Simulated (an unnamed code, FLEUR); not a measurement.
A FLEUR input for a self-consistent single point of SrAlGe (P-6m2, 3 atoms in the cell) (DFT, PBEsol, all-electron FLAPW (FLEUR), scalar-relativistic valence):

Input of the input generator:

```
SrAlGe
&input film=f /
4.2897486479 -0.0000001683 0.0000000000
-2.1448741782 3.7150313891 0.0000000000
0.0000000000 0.0000000000 4.7714890000
1.8897261246
1.0 1.0 1.0

3
38 0.0000000000 0.0000000000 -0.0000000000
13 0.6666666667 0.3333333333 0.5000000000
32 0.3333333333 0.6666666667 0.5000000000

&comp jspins=1 /
&exco xctyp='PBEs' /
&kpt div1=9 div2=9 div3=7 /
&end /
```

```xml
<?xml version="1.0" encoding="UTF-8" standalone="no"?>
<fleurInput fleurInputVersion="0.39">
   <comment>
      SrAlGe                                                                                              
   </comment>
   <calculationSetup>
      <cutoffs Kmax="4.5" Gmax="13.5" GmaxXC="13.5" numbands="0"/>
      <scfLoop itmax="80" minDistance="0.00001" maxIterBroyd="25" imix="Anderson" alpha="0.05" precondParam="0.0" spinf="2.0"/>
      <coreElectrons ctail="T" frcor="F" kcrel="0" coretail_lmax="0"/>
      <xcFunctional name="PBEs" relativisticCorrections="F"/>
      <magnetism jspins="1"/>
      <soc l_soc="F" theta="0.0" phi="0.0" spav="F"/>
      <expertModes spex="0" secvar="F"/>
      <geometryOptimization l_f="T" forcealpha="1.0" forcemix="BFGS" epsdisp="0.00001" epsforce="0.00001"/>
      <ldaU l_linMix="F" mixParam="0.05" spinf="1.0"/>
   </calculationSetup>
   <cell>
      <bzIntegration valenceElectrons="27.0" mode="gauss" fermiSmearingEnergy="0.00734986">
         <kPointListSelection listName="default-1"/>
         <!-- k-points included here -->
         <xi:include xmlns:xi="http://www.w3.org/2001/XInclude" href="kpts.xml"> </xi:include>
      </bzIntegration>
      <!-- symmetry operations included here -->
      <xi:include xmlns:xi="http://www.w3.org/2001/XInclude" href="sym.xml"> </xi:include>
      <bulkLattice scale="1.0">
         <bravaisMatrix>
            <row-1>    8.1064500879041557    -0.0000003180409068     0.0000000000000000</row-1>
            <row-2>   -4.0532247685244949     7.0203918696912968     0.0000000000000000</row-2>
            <row-3>    0.0000000000000000     0.0000000000000000     9.0168074165415284</row-3>
         </bravaisMatrix>
      </bulkLattice>
   </cell>
   <atomSpecies>
      <species name="Strontium (Sr)" element="Sr" atomicNumber="38">
         <mtSphere radius="2.68" gridPoints="925" logIncrement="0.014"/>
         <atomicCutoffs lmax="10" lnonsphr="8"/>
         <electronConfig flipSpins="F">
            <coreConfig>(1s1/2) (2s1/2) (2p1/2) (2p3/2) (3s1/2) (3p1/2) (3p3/2) (3d3/2) (3d5/2)</coreConfig>
            <valenceConfig>(4s1/2) (4p1/2) (4p3/2) (5s1/2)</valenceConfig>
         </electronConfig>
         <energyParameters s="5" p="5" d="4" f="4"/>
         <lo type="SCLO" l="0" n="4" eDeriv="0"/>
         <lo type="SCLO" l="1" n="4" eDeriv="0"/>
      </species>
      <species name="Aluminum (Al)" element="Al" atomicNumber="13">
         <mtSphere radius="1.76" gridPoints="609" logIncrement="0.018"/>
         <atomicCutoffs lmax="8" lnonsphr="6"/>
         <electronConfig flipSpins="F">
            <coreConfig>(1s1/2) (2s1/2) (2p1/2) (2p3/2)</coreConfig>
            <valenceConfig>(3s1/2) (3p1/2) (3p3/2)</valenceConfig>
            <stateOccupation state="(3p1/2)" spinUp="0.1666666666667" spinDown="0.1666666666667"/>
            <stateOccupation state="(3p3/2)" spinUp="0.3333333333333" spinDown="0.3333333333333"/>
         </electronConfig>
         <energyParameters s="3" p="3" d="3" f="4"/>
      </species>
      <species name="Germanium (Ge)" element="Ge" atomicNumber="32">
         <mtSphere radius="2.68" gridPoints="925" logIncrement="0.014"/>
         <atomicCutoffs lmax="10" lnonsphr="8"/>
         <electronConfig flipSpins="F">
            <coreConfig>(1s1/2) (2s1/2) (2p1/2) (2p3/2) (3s1/2) (3p1/2) (3p3/2)</coreConfig>
            <valenceConfig>(4s1/2) (3d3/2) (3d5/2) (4p1/2) (4p3/2)</valenceConfig>
            <stateOccupation state="(4p1/2)" spinUp="0.3333333333333" spinDown="0.3333333333333"/>
            <stateOccupation state="(4p3/2)" spinUp="0.6666666666667" spinDown="0.6666666666667"/>
         </electronConfig>
         <energyParameters s="4" p="4" d="3" f="4"/>
         <lo type="HELO" l="2" n="4" eDeriv="0"/>
      </species>
   </atomSpecies>
   <atomGroups>
      <atomGroup species="Strontium (Sr)">
         <relPos label="                   1">.0000000000 .0000000000 .0000000000</relPos>
         <force calculate="T" relaxXYZ="TTT"/>
      </atomGroup>
      <atomGroup species="Aluminum (Al)">
         <relPos label="                   2">-1.000/3.000 1.000/3.000 1.000/2.000</relPos>
         <force calculate="T" relaxXYZ="TTT"/>
      </atomGroup>
      <atomGroup species="Germanium (Ge)">
         <relPos label="                   3">1.000/3.000 -1.000/3.000 1.000/2.000</relPos>
         <force calculate="T" relaxXYZ="TTT"/>
      </atomGroup>
   </atomGroups>
   <output dos="F" band="F" slice="F">
      <checks vchk="F" cdinf="F"/>
      <bandDOS minEnergy="-.5*Htr" maxEnergy="0.5*Htr" sigma="0.015" storeEVData="T"/>
      <vacuumDOS vacdos="F" integ="F" star="F" nstars="0" locx1="0.0" locy1="0.0" locx2="0.0" locy2="0.0" nstm="0" tworkf="0.0"/>
      <unfoldingBand unfoldBand="F" supercellX="1" supercellY="1" supercellZ="1"/>
      <plotting iplot="0" polar="F">
         <plot TwoD="T" vec1="  1.0  0.0  0.0" vec2="  0.0  1.0  0.0" vec3="  0.0  0.0  1.0" zero="  0.0  0.0  0.0" file="plot"/>
      </plotting>
      <chargeDensitySlicing numkpt="0" minEigenval="0.0" maxEigenval="0.0" nnne="0" pallst="F"/>
      <specialOutput eonly="F"/>
      <magneticCircularDichroism mcd="F" energyLo="-10.0" energyUp="0.0"/>
   </output>
  <!-- We include the file relax.xml here to enable relaxations (see documentation) -->
  <xi:include xmlns:xi="http://www.w3.org/2001/XInclude" href="relax.xml"> <xi:fallback/> </xi:include>
</fleurInput>
```

Problem. Give the unnamed-code input for the same structure, mesh, smearing and functional.

Solution. This is the input that was run; spellings and numerical settings could be chosen otherwise.

Unnamed-code input:
```yaml
# SrAlGe
crystal:
  lattice:
    - [4.289749, 0.000000, 0.000000]
    - [-2.144874, 3.715031, 0.000000]
    - [0.000000, 0.000000, 4.771489]
  atoms:
    - { symbol: Sr, position: [0.000000, 0.000000, 0.000000] }
    - { symbol: Al, position: [0.666667, 0.333333, 0.500000] }
    - { symbol: Ge, position: [0.333333, 0.666667, 0.500000] }
basis:
  ecutwfc: 420.0
kpoints:
  mp_grid: { grid: [9, 9, 7] }
hamiltonian:
  xc: pbesol
  pseudopotentials: { paw: { folder: ./paw }, kind: paw }
scf:
  occupations: { method: gaussian, width: 0.2 }
output:
  forces: true
  eigenvalues: true
  stress: true
```

Basis, cutoffs, solver keys and any potentials are the target program's own. This input uses DFT, PBEsol, plane waves, PAW files made with PBE.

The starting cell comes from a database of computed structures (which also holds hypothetical and non-ambient phases and stackings), without a prior relaxation at this level. Its lattice was rescaled by a random factor within 2.5 % of one. For this run, on top of that: lattice scaled by 0.98.
